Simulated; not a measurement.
Starting geometry of a relaxation of a model of amorphous Si₂₄O₃₆N₈, as a machine-learned potential (CHGNet) and a short ab initio anneal left it, thermal displacements included (the thermostat lags, so the frame can be far hotter than the set 300 K). It is a model cell: composition and starting density were chosen by hand, and all elements were melted together.

```
N2O9Si6
1.0
    9.60930     0.00000     0.00000
    0.00000     9.60930     0.00000
    0.00000     0.00000     9.60930
Si O N
24 36 8
Direct
  0.55531   0.77645   0.34246
  0.80161   0.75220   0.17091
  0.51412   0.36534   0.22903
  0.95395   0.96468   0.00125
  0.32139   0.60823   0.22954
  0.76719   0.55151   0.54140
  0.52297   0.40544   0.51080
  0.62207   0.09662   0.49038
  0.73850   0.14918   0.18953
  0.44395   0.87886   0.78551
  0.08528   0.56036   0.46495
  0.03433   0.20984   0.19130
  0.34836   0.15777   0.60919
  0.67654   0.84979   0.57911
  0.84166   0.42918   0.09000
  0.42095   0.44749   0.94639
  0.34795   0.15280   0.11474
  0.96880   0.83751   0.44260
  0.55278   0.94091   0.06130
  0.06356   0.14210   0.49249
  0.72406   0.41289   0.81748
  0.84623   0.11761   0.72452
  0.26133   0.85494   0.02565
  0.26965   0.41777   0.69636
  0.14557   0.46676   0.58970
  0.02798   0.25876   0.36324
  0.02532   0.98740   0.44598
  0.38890   0.72106   0.34539
  0.64259   0.66707   0.46486
  0.57854   0.47665   0.86054
  0.18920   0.18653   0.13777
  0.75904   0.25147   0.77451
  0.84082   0.79477   0.55531
  0.42934   0.19343   0.25350
  0.80670   0.59166   0.13721
  0.56157   0.92975   0.89160
  0.28596   0.25631   0.72174
  0.39526   0.01896   0.68299
  0.90051   0.02359   0.85925
  0.26341   0.72385   0.11786
  0.40475   0.46749   0.60768
  0.00796   0.17893   0.64891
  0.67190   0.05408   0.07887
  0.38678   0.28296   0.98980
  0.80327   0.53227   0.70577
  0.23227   0.15379   0.48079
  0.91548   0.52799   0.43692
  0.29057   0.49247   0.84550
  0.89263   0.81662   0.04727
  0.99082   0.36138   0.13100
  0.09652   0.73202   0.47579
  0.12050   0.93186   0.99174
  0.31952   0.79729   0.87068
  0.21148   0.52334   0.32455
  0.85024   0.43553   0.92393
  0.68838   0.40581   0.50461
  0.53481   0.76589   0.67660
  0.48320   0.46790   0.35797
  0.90654   0.80742   0.29617
  0.71207   0.13940   0.35692
  0.72002   0.02336   0.62675
  0.68610   0.32482   0.15381
  0.90754   0.07873   0.14719
  0.63545   0.80768   0.17219
  0.37843   0.97301   0.08425
  0.49097   0.22985   0.52609
  0.55958   0.92206   0.44663
  0.41676   0.49616   0.12011
```

Computed with PBE, scalar-relativistic without spin-orbit coupling (plane waves to 420 eV, PAW). Sampling: the zone centre alone; Fermi-Dirac width 0.02 eV; no spin polarisation. The cell may change its volume and shape.

Bonds are counted up to Si-Si 2.60 Å, Si-O 1.88 Å, Si-N 2.02 Å, O-O 1.58 Å, O-N 1.64 Å, N-N 1.70 Å. Two cations that share two anions don't count as bonded, nor two that share one unless they lie closer than Si-Si 2.38 Å.

What does the relaxation do?

The energy falls by 190 meV/atom in 12 steps, and the largest force component goes from 3.62 to 0.008 eV/Å. Self-consistency was reached. The volume changes by +2.4 %, to 908.4 Å³ (the energy change holds a step of up to some meV/atom where a fresh plane-wave basis is taken at the new cell). Stress components of up to 0.0 GPa stay. Mean coordination at one set of cut-offs (metal atoms count anions alone where O, N, F or Cl are present): Si 4.00 to 4.00, O 2.00 to 2.00, N 3.00 to 3.00.

Which 12 atoms move most, and how (Å, apart from the cell's own change and a common shift)?


```csv
atom,dx,dy,dz
O46,-0.13,-0.72,0.50
O42,-0.47,-0.04,-0.36
O57,0.42,0.16,0.37
O29,0.21,-0.29,-0.35
N63,0.05,0.46,-0.19
Si7,0.04,-0.47,-0.12
O36,0.29,-0.23,0.31
O49,-0.20,0.42,-0.05
O26,0.24,-0.38,-0.09
O45,-0.37,-0.04,-0.27
O38,0.11,-0.09,0.43
O34,0.04,0.31,-0.31
```
